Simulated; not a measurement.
## Response to strain in AlV2C

The reference is AlV2C (space group P6_3/mmc, No. 194; a = 2.905 Å, c = 13.135 Å). Axes: x lies along a and z along c of the hexagonal cell.

Strains are applied to the cell and any free atomic positions relax; under biaxial strain the out-of-plane vector relaxes too; under stress the whole cell relaxes.

All numbers come from Kohn–Sham DFT with the PBE functional, run with PAW and 420 eV plane waves, spin-orbit coupling left out.

Notes on the quantities. pressure: mean of the normal stresses, compression positive.

| case | volume per atom | pressure | space group |
|---|---|---|---|
| base | 12.00 Å³ | 0.0 GPa | P6_3/mmc (No. 194) |
| biaxial strain −3.82 %, plane normal [001], relaxed out of plane | 11.36 Å³ | 10.7 GPa | P6_3/mmc (No. 194) |
| biaxial strain −0.75 %, plane normal [001], relaxed out of plane | 11.88 Å³ | 1.8 GPa | P6_3/mmc (No. 194) |
| biaxial strain +2.95 %, plane normal [001], relaxed out of plane | 12.48 Å³ | -5.9 GPa | P6_3/mmc (No. 194) |
| isotropic strain −2.83 % | 11.01 Å³ | 18.0 GPa | P6_3/mmc (No. 194) |
| isotropic strain +0.36 % | 12.13 Å³ | -1.8 GPa | P6_3/mmc (No. 194) |
| isotropic strain +3.78 % | 13.41 Å³ | -14.7 GPa | P6_3/mmc (No. 194) |
| uniaxial stress, 0.5 GPa compression along x | 11.99 Å³ | – | Cmcm (No. 63) |
| tensor shear ε_yz = −1.51 % | 12.00 Å³ | 0.2 GPa | C2/m (No. 12) |

Without a gap, meshes like the base's 18×18×4 leave anisotropic stresses uncertain by several tenths of a GPa, and small strain energies with them. Stability under load was not tested beyond the relaxation. Seeded moments were not kept for the base. All final runs are without spin polarisation.
